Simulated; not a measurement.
**Response to strain in GaCuSe2**

Start from GaCuSe2 in the chalcopyrite structure (space group I-42d, No. 122; a = 5.672 Å, c = 11.263 Å). Axes: x, y, z lie along a, b, c of the conventional cell.

Strains are applied to the cell and any free atomic positions relax; under biaxial strain the out-of-plane vector relaxes too.

Levels (PAW): PBE (420 eV, no spin-orbit coupling); r2SCAN (500 eV, without spin-orbit coupling).

The base cell above is that of PBE; each level relaxes its own structures.

Notes on the quantities. energy relative to the base: free energy F.

| case | energy relative to the base, PBE | energy relative to the base, r2SCAN |
|---|---|---|
| biaxial strain −0.62 %, plane normal [001], relaxed out of plane | +0.4 meV/atom | [?] |
| biaxial strain +2.13 %, plane normal [001], relaxed out of plane | +4.8 meV/atom | +5.1 meV/atom |
| isotropic strain −4.67 % | +100 meV/atom | [?] |
| isotropic strain −3.63 % | +58 meV/atom | [?] |
| uniaxial strain ε_xx = −5.24 % | +17 meV/atom | +19 meV/atom |
| uniaxial strain ε_yy = −0.81 % | +0.4 meV/atom | +0.4 meV/atom |
| uniaxial strain ε_zz = −3.32 % | +6.8 meV/atom | +7.5 meV/atom |
| tensor shear ε_xy = −3.86 % | +17 meV/atom | [?] |

What belongs in the blanks?


- biaxial strain −0.62 %, plane normal [001], relaxed out of plane, energy relative to the base, r2SCAN: +0.4 meV/atom
- isotropic strain −4.67 %, energy relative to the base, r2SCAN: +112 meV/atom
- isotropic strain −3.63 %, energy relative to the base, r2SCAN: +65 meV/atom
- tensor shear ε_xy = −3.86 %, energy relative to the base, r2SCAN: +18 meV/atom

The two levels differ by at most about 11 meV/atom. Near ties aside, they put the cases in the same order.

Whether these cells are dynamically stable was not tested. The final runs are not spin-polarised.
